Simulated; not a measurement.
## BaZrO3/LaScO3 cubic perovskite (001) superlattice Ba5La3Sc4Zr4O24 on LaScO3, with like interfaces (LaScO3 held in this type, which need not be the stable form; untilted and non-polar, as the cell's symmetry holds it, where a distortion can lie lower)

A (001) superlattice of 4 unit cells of BaZrO3 and 4 of LaScO3 (both in the cubic perovskite type), in-plane lattice that of LaScO3; the first cation plane of LaScO3 is replaced by that of BaZrO3, so both interfaces are alike; the cell holds Ba5O24Zr4Sc4La3 (LaScO3 held in this type, which need not be the stable form; untilted and non-polar, as the cell's symmetry holds it, where a distortion can lie lower).

Calculation: PBE (plane waves to 420 eV, PAW). Scalar-relativistic, without spin–orbit coupling. Its k-point mesh 9×9×1, Fermi–Dirac width 0.05 eV.

| Item | Result |
|---|---|
| period | 33.93 Å |
| in-plane lattice vector | 4.071 Å |
| strain of bulk BaZrO3 held on this lattice, in plane and along the normal | -3.70 %, then +2.27 % |
| PBE gap of the superlattice by band count | none: the cell is metallic, since Ba²⁺ in place of one La³⁺ leaves it one electron short (319, an odd number), which puts a hole in the valence bands; this says nothing of the gaps of the two bulk compounds |
| band offsets | not given, since the middle of a layer isn't like its bulk (the averaged potential bends, or planes rumple or pair) |

```
CELL_PARAMETERS angstrom
      4.07074     0.00000     0.00000
      0.00000     4.07074     0.00000
      0.00000     0.00000    33.93090
ATOMIC_POSITIONS crystal
  Ba 0.00000 0.00000 0.00292
  O  0.50000 0.50000 0.00296
  Zr 0.50000 0.50000 0.06611
  O  0.50000 0.00000 0.06608
  O  0.00000 0.50000 0.06608
  Ba 0.00000 0.00000 0.13013
  O  0.50000 0.50000 0.13007
  Zr 0.50000 0.50000 0.19372
  O  0.50000 0.00000 0.19373
  O  0.00000 0.50000 0.19373
  Ba 0.00000 0.00000 0.25745
  O  0.50000 0.50000 0.25745
  Zr 0.50000 0.50000 0.32118
  O  0.50000 0.00000 0.32117
  O  0.00000 0.50000 0.32117
  Ba 0.00000 0.00000 0.38478
  O  0.50000 0.50000 0.38483
  Zr 0.50000 0.50000 0.44879
  O  0.50000 0.00000 0.44882
  O  0.00000 0.50000 0.44882
  Ba 0.00000 0.00000 0.51198
  O  0.50000 0.50000 0.51194
  Sc 0.50000 0.50000 0.57455
  O  0.50000 0.00000 0.58208
  O  0.00000 0.50000 0.58208
  La 0.00000 0.00000 0.62946
  O  0.50000 0.50000 0.63698
  Sc 0.50000 0.50000 0.69682
  O  0.50000 0.00000 0.70221
  O  0.00000 0.50000 0.70221
  La 0.00000 0.00000 0.75745
  O  0.50000 0.50000 0.75745
  Sc 0.50000 0.50000 0.81808
  O  0.50000 0.00000 0.81269
  O  0.00000 0.50000 0.81269
  La 0.00000 0.00000 0.88545
  O  0.50000 0.50000 0.87792
  Sc 0.50000 0.50000 0.94035
  O  0.50000 0.00000 0.93282
  O  0.00000 0.50000 0.93282
```
